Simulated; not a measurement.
# The (21-30) surface of hcp Co, ferromagnetic in its 1x1 cell, outermost plane spacing 0.27 Å in the ideal cut

Calculation: PBE (plane waves to 420 eV, PAW).

Slab: 26 atoms, 10.1 Å thick at the start (thin: gaps and levels are the slab's own); k 9x6x1, smearing 0.1 eV, dipole-corrected; all atoms relaxed; start symmetry kept, larger cells not searched; spin-polarised, no spin-orbit, no U.

The surface energy (mean of both faces) comes out as 2.50 J/m², the surface energy before relaxation is 2.56 J/m² and the work function of the top face comes out as 4.48 eV. The energy released by relaxation is 0.20 eV, the magnetic moment of the cell comes out as 44.10 μB and the cost is about 70 core-minutes (a rough figure).
